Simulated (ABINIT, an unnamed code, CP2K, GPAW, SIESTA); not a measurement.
# One structure in several programs: Sr3P2 (Pm-3m, 5 atoms in the cell)

Self-consistent single point.

```xyz
5
Lattice="5.6700 0.0000 0.0000 0.0000 5.6700 0.0000 0.0000 0.0000 5.6700" Properties=species:S:1:pos:R:3 pbc="T T T"
Sr     0.0000     2.8350     2.8350
Sr     2.8350     0.0000     2.8350
Sr     2.8350     2.8350     0.0000
P      0.0000     0.0000     0.0000
P      2.8350     2.8350     2.8350
```

Shared settings, as the unnamed code writes them: kpoints.mp_grid.grid = 6 6 6; scf.occupations.method = fermi_dirac; scf.occupations.width = 0.136 eV. Potentials and cutoffs stand in the table.

```tsv
code	model	pressure (GPa)	cutoff
ABINIT	LDA (PW92), norm-conserving pseudopotentials (PseudoDojo nc-sr-04 LDA standard)	-2.35	68 Ry
SIESTA	LDA PW92, numerical atomic orbitals DZP, PseudoDojo LDA standard norm-conserving potentials (rewritten from UPF to PSML)	2.23	grid 350 Ry
unnamed code	LDA (PW92), PAW files made with PBE	-2.31	default
CP2K	LDA (Pade form), GPW, DZVP-MOLOPT-SR-GTH basis, GTH-PADE potentials (GTH_POTENTIALS)	-2.06	grid 500 Ry
GPAW	LDA (Perdew-Wang 92), GPAW PAW datasets LDA (gpaw-data 1.0.1)	-2.17	550 eV
```

No clean gap comes from ABINIT, SIESTA, the unnamed code, CP2K and GPAW: levels at the Fermi energy touch, overlap or are partly filled at this smearing.

The spread over the programs that give each value: pressure within 4.58 GPa.

SIESTA and CP2K use small atom-centred bases, whose incompleteness enters pressures, forces and empty levels differently from a plane-wave cutoff. The unnamed code's pressure is given at a fixed set of plane waves, as the other plane-wave codes print theirs. In the pressure, SIESTA (by 4.54) lies more than 1 GPa from the median of the plane-wave programs.

The starting cell comes from a database of computed structures (which also holds hypothetical and non-ambient phases and stackings), without a prior relaxation at this level.

Left out of this page: Elk (not drawn, or without a comparable value).

Keys are those of the unnamed code.
